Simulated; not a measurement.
free sheet of monolayer 1T HfS2: Hf16S32, 3 atomic planes, area 185 Å², cell height 15.9 Å with vacuum; both faces free, started from the relaxed sheet, in-plane cell fixed at 1.000 times the relaxed lattice. Computed with PBE (plane waves, PAW). Mean temperature 914 K, 10.0 ps sampled after 4.8 ps of Langevin dynamics; k-points: Γ only; no spin polarisation or spin-orbit coupling.

A denser in-plane k-mesh moves the forces of one frame by 0.05 eV/Å rms. Bonds are counted up to Hf-S 3.07 Å; heights count from the centre of mass. The in-plane rms motion is per direction, so it compares directly with that along the normal. The small cell (4 × 4 unit cells) leaves out longer ripples, so the motion along the normal would be larger in a wider free sheet.

```csv
plane (from the bottom),atoms,start height (Å),mean height (Å),spread of site heights (Å),"rms motion, normal (Å)","rms motion, in plane (Å)",in-plane shift from the start (Å),coordination
1,S16,-1.45,-1.47,0.00,0.15,0.15,0.01,3.0
2,Hf16,0.00,0.00,0.01,?,?,0.01,6.0
3,S16,1.45,1.47,0.01,0.16,0.15,0.01,3.0
```

Problem. Complete the blanks.

Solution. 
- 2, rms motion, normal (Å): 0.21
- 2, rms motion, in plane (Å): 0.12
